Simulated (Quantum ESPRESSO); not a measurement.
Quantum ESPRESSO run on MoSi2 (I4mm, 3 atoms in the cell): self-consistent single point.

Level of theory: PBE, GBRV 1.5 ultrasoft (PBE) pseudopotentials (plane waves; Quantum ESPRESSO).

```yaml
crystal:
  lattice:
    - [1.59698, -1.59698, 3.90537]
    - [1.59698, 1.59698, 3.90537]
    - [-1.59698, -1.59698, 3.90537]
  atoms:
    - { symbol: Si, position: [0.00000, 0.67140, 0.67140] }
    - { symbol: Si, position: [0.00000, 0.33500, 0.33500] }
    - { symbol: Mo, position: [0.00000, 0.00000, 0.00000] }
```

Reference input (self-consistent single point, DFT, PBE, plane waves, GBRV 1.5 ultrasoft (PBE) pseudopotentials): ecutwfc = 40 Ry; ecutrho = 320 Ry; occupations = smearing; smearing = gaussian; degauss = 0.0073499 Ry; potentials = {Si: si_pbe_v1.uspp.F.UPF, Mo: mo_pbe_v1.uspp.F.UPF}; K_POINTS = automatic 7 7 7 0 0 0; conv_thr = 1e-11 Ry; mixing_beta = 0.7. This run's input differs from it in these lines:

```diff
@@ -17,4 +17,4 @@
     occupations = 'smearing',
-    smearing = 'gaussian',
-    degauss = 0.0073499,
+    smearing = 'methfessel-paxton',
+    degauss = 0.073499,
 /
@@ -32,3 +32,3 @@
 K_POINTS {automatic}
-7 7 7  0 0 0
+12 12 12  0 0 0
```

The program printed (abridged):

```
     Self-consistent Calculation

     iteration #  1     ecut=    40.00 Ry     beta= 0.70

     Threshold (ethr) on eigenvalues was too large:
     Diagonalizing with lowered threshold

     total energy              =    -158.61995492 Ry
     estimated scf accuracy    <       0.05922516 Ry

     iteration #  2     ecut=    40.00 Ry     beta= 0.70

     total energy              =    -158.61508641 Ry
     estimated scf accuracy    <       0.08166259 Ry

     iteration #  3     ecut=    40.00 Ry     beta= 0.70

     total energy              =    -158.63483999 Ry
     estimated scf accuracy    <       0.00727416 Ry

   [... 7 blocks of this kind left out ...]

     iteration # 11     ecut=    40.00 Ry     beta= 0.70

     total energy              =    -158.63591905 Ry
     estimated scf accuracy    <          1.1E-11 Ry

     iteration # 12     ecut=    40.00 Ry     beta= 0.70
     End of self-consistent calculation

     Number of k-points >= 100: set verbosity='high' to print the bands.

     the Fermi energy is    16.2193 ev

!    total energy              =    -158.63591905 Ry
     estimated scf accuracy    <          3.0E-13 Ry
     smearing contrib. (-TS)   =       0.00956888 Ry
     internal energy E=F+TS    =    -158.64548793 Ry

     convergence has been achieved in  12 iterations

     Forces acting on atoms (cartesian axes, Ry/au):

     atom    1 type  1   force =     0.00000000    0.00000000   -0.02359587
     atom    2 type  1   force =    -0.00000000    0.00000000    0.00984918
     atom    3 type  2   force =     0.00000000   -0.00000000    0.01374669

     Total force =     0.029030     Total SCF correction =     0.000000

          total   stress  (Ry/bohr**3)                   (kbar)     P=       39.90
   0.00023371   0.00000000   0.00000000           34.38        0.00        0.00
   0.00000000   0.00023371   0.00000000            0.00       34.38        0.00
   0.00000000   0.00000000   0.00034633            0.00        0.00       50.95

   JOB DONE.
```

The run converged in 12 iterations. Against the reference run the free energy rises by 14.6 meV/atom, the pressure goes from 4.28 to 3.99 GPa and the largest force goes from 0.645 to 0.607 eV/Å.

The starting cell has typed, rounded lattice constants, without a prior relaxation at this level. Its lattice was rescaled by up to half a per cent. One atom was moved a little off its site on purpose. Spin polarisation is off. With a pressure of about 4 GPa the cell is away from its equilibrium volume at this level.

Cost on one core of a shared machine: roughly 80 s.
